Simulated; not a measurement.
The parent structure is Lu in the hcp (Mg type) structure (space group P6_3/mmc, No. 194).

```
CELL_PARAMETERS angstrom
      3.50708     0.00000     0.00000
     -1.75354     3.03722     0.00000
      0.00000     0.00000     5.46208
ATOMIC_POSITIONS crystal
  Lu 0.33333 0.66667 0.75000
  Lu 0.66667 0.33333 0.25000
```

Levels (PAW): PBE (420 eV, no SOC); PBE+SOC (420 eV, with spin-orbit coupling).

The geometry is relaxed with PBE.

| Quantity | Value |
|---|---|
| PBE pressure | 0.0 GPa |

Q: How does going to PBE+SOC change the pressure?

A: The pressure goes from zero to -0.3 GPa.

Single points use the geometry relaxed with PBE. Differences between runs with and without spin-orbit coupling are approximate. Stability against distortions was not tested.
